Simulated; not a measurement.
The reference is GaAs in the rock salt structure (space group Fm-3m, No. 225; a = 5.329 Å; a hypothetical phase, not in the database extracts checked). Axes: x, y, z lie along the cube axes.

Level of theory: r2SCAN/PAW, no SOC.

For the base:

```
Quantity                           Result
-----------------------------  ----------
Shortest interatomic distance  5.036 bohr
Pressure                          0.0 GPa
```

One thing is altered: the cell is compressed by 1.26 % along x with no lateral relaxation, atoms relaxed at fixed cell.

**Question.** What does the calculation give for the pressure and energy relative to the base after the change?

**Answer.** The pressure (mean of the normal stresses, compression positive) goes from zero to 1.1 GPa; the energy rises by 1.4 meV/atom.

Without a gap, meshes like the base's 15×15×15 leave anisotropic stresses uncertain by several tenths of a GPa, and small strain energies with them. The changed cell carries an imposed strain. No phonon test of stability was made. All final runs are without spin polarisation.
